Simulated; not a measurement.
The reference is AgI in the zinc blende structure (space group F-43m, No. 216; a = 6.450 Å). Axes: x, y, z lie along the cube axes.

Level of theory: PBEsol, PAW, 420 eV (without spin-orbit coupling).

It is then changed as follows: every lattice vector is shortened by 1.16 %; the atoms relax in the strained cell.

**Question.** Predict the stress tensor and what it implies for the stiffness.

**Answer.** Stress of the strained cell less that of the base (GPa, compression positive):
```
   1.32    0.00    0.00
   0.00    1.32    0.00
   0.00    0.00    1.32
```

Then B = −ΔP/(ΔV/V₀) with ΔV/V₀ = -0.0344 gives secant stiffness values (nonlinear terms included at this strain): B ≈ 38 GPa.

As a check, the harmonic strain energy −½ V₀ Δσ:ε is 4.8 meV/atom; the computed energy rise is 4.6 meV/atom.

Stability against distortions was not tested.
